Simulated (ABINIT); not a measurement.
# Several settings converged on the (001) slab of PbI2 (cut from a parent of space group no. 164; 3 atoms in the cell)

```yaml
crystal:
  lattice:
    - [4.58280, 0.00000, 0.00000]
    - [-2.29140, 3.96882, 0.00000]
    - [0.00000, 0.00000, 17.76000]
  atoms:
    - { symbol: Pb, position: [0.00000, 0.00000, 0.50000] }
    - { symbol: I, position: [0.33333, 0.66667, 0.60586] }
    - { symbol: I, position: [0.66667, 0.33333, 0.39414] }
```

Base method: PBE, PAW (JTH v2.0 PBE PAW) (plane waves; ABINIT 10.0.3).

Base settings: pseudos = [Pb.GGA_PBE-JTH.xml, I.GGA_PBE-JTH.xml]; ecut = 20 Ha; pawecutdg = 40 Ha; pawxcdev = 0; ixc = 11; occopt = 3; tsmear = 0.00036749 Ha; ngkpt = 3 3 1; nshiftk = 1; shiftk = 0 0 0.

The count of work is k-points × plane waves × bands × iterations; it is no time. Core times come from one kind of shared machine, to one figure; runs under 30 s give none.

**The vacuum**

The mesh stays at the base's, so the ladder's end is converged at best in this setting alone.

Only quantities that move along the ladder and can be compared are tabulated.

| vacuum between outermost atoms (Å) | free energy less the last step's (meV/atom) | largest difference of a force vector from the last step's (eV/Å) | gap on the mesh (eV) | count of work / last | core time / last (rough) |
|---|---|---|---|---|---|
| 3.0 | -12.49 | 0.140 | 2.740 | 0.12 | 0.2 |
| 4.0 | -13.33 | 0.022 | 2.901 | 0.13 | – |
| 5.0 | -3.65 | 0.012 | 2.770 | 0.16 | – |
| 7.0 | -0.05 | 0.003 | 2.715 | 0.21 | – |
| 10.0 | 0.09 | 0.001 | 2.707 | 0.29 | 0.3 |
| 14.0 | -0.02 | 0.004 | 2.706 | 0.43 | 0.4 |
| 30.0 | 0.00 | 0.000 | 2.706 | 1.0 | 1 |

Smallest vacuum between outermost atoms (Å) that holds the free energy within 1 meV/atom of the last step, with all finer ones: 7.0, at 0.21 of the last step's count of work; the step before is off by 3.7 meV/atom.

Smallest vacuum between outermost atoms (Å) that holds the forces within 0.02 eV/Å of the last step, with all finer ones: 5.0, at 0.16 of the last step's count of work; the step before is off by 0.022 eV/Å.

Smallest vacuum between outermost atoms (Å) that holds the gap on the mesh within 0.01 eV of the last step, with all finer ones: 7.0, at 0.21 of the last step's count of work; the step before is off by 0.063 eV.

Two neighbours can agree and both be off: 3.0 and 4.0 differ by 0.85 meV/atom in the free energy, yet lie about 13 meV/atom from the last step.

**The k-point mesh**

Only quantities that move along the ladder and can be compared are tabulated.

```csv
ngkpt,free energy less the last step's (meV/atom),largest difference of a force vector from the last step's (eV/Å),count of work / last,core time / last (rough)
2 2 1,78.34,0.217,0.033,0.1
3 3 1,2.72,0.025,0.10,0.2
5 5 1,0.92,0.002,0.17,0.2
7 7 1,0.05,0.000,0.27,0.3
16 16 1,0.00,0.000,1.0,1
```

Coarsest ngkpt that holds the free energy within 2 meV/atom of the last step, with all finer ones: 5 5 1, at 0.17 of the last step's count of work and about 0.2 of the last step's time; the step before is off by 2.7 meV/atom.

Coarsest ngkpt that holds the forces within 0.02 eV/Å of the last step, with all finer ones: 5 5 1, at 0.17 of the last step's count of work and about 0.2 of the last step's time; the step before is off by 0.025 eV/Å.

**The plane-wave cutoff**

Moved along: pawecutdg.

The mesh stays at the base's, so the ladder's end is converged at best in this setting alone.

Only quantities that move along the ladder and can be compared are tabulated.

```tsv
ecut	free energy less the last step's (meV/atom)	count of work / last	core time / last (rough)
10 Ha	197.74	0.083	0.2
12 Ha	69.44	0.12	–
14 Ha	60.27	0.17	0.2
17 Ha	34.84	0.21	0.2
20 Ha	12.26	0.29	0.3
24 Ha	9.89	0.40	0.3
40 Ha	0.00	1.0	1
```

Coarsest ecut that holds the free energy within 5 meV/atom: not settled: the last two steps still differ by 9.9 meV/atom, over half the tolerance, so the ladder does not show it.

On the base run: the starting cell has typed, rounded lattice constants, without a prior relaxation at this level. The slab is cut from that crystal, and its faces are unrelaxed. Its lattice was rescaled by up to half a per cent. Spin-orbit coupling is off. Spin polarisation is off, though cut faces can carry moments; a gap of a slab can lie between surface states. Another mesh or the band path of this cell gives a smaller gap, so this value is not converged in the mesh.
